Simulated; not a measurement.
GaN (rock salt type) under epitaxial strain on (001)

In-plane vectors held, the normal and the atoms relaxed at PBE; strains carry about 0.1 % of mesh error. Materials are held in the type named, stable or not.

Levels used, each named beside its values: PBE (plane waves to 420 eV, PAW); r2SCAN (plane waves to 500 eV, PAW); PBE with spin-orbit coupling (plane waves to 420 eV, PAW); HSE06 (plane waves to 420 eV, PAW); HSE06 with spin-orbit coupling (plane waves to 420 eV, PAW). Geometries and values that name no level are of the first. Values not marked SOC have no spin–orbit coupling; PBE gaps are too small against experiment. HSE06 ran on meshes of its own (7×7×5, 6×6×4, 6×6×5); its edges and gaps are taken over the mesh and over extra points off it, mostly where PBE has its edges.

```
in-plane lattice of  strain a1 (%)  strain a2 (%)  strain along the normal (%)  PBE gap (eV)  HSE06 gap (eV)  HSE06+SOC gap (eV)
-------------------  -------------  -------------  ---------------------------  ------------  --------------  ------------------
VN                           -3.60          -3.60                        +4.03          0.32            1.58                   –
MgO                          -0.34          -0.34                        +0.34          0.40            1.62                1.62
ZnO                          +1.45          +1.45                        -1.37          0.15            1.34                1.34
TiC                          +1.52          +1.52                        -1.44          0.13            1.33                   –
NbN                          +3.65          +3.65                        -3.26             ?            1.03                   –
```

**Question.** Some entries are withheld; supply them.

**Answer.** 
- NbN, PBE gap (eV): 0.00
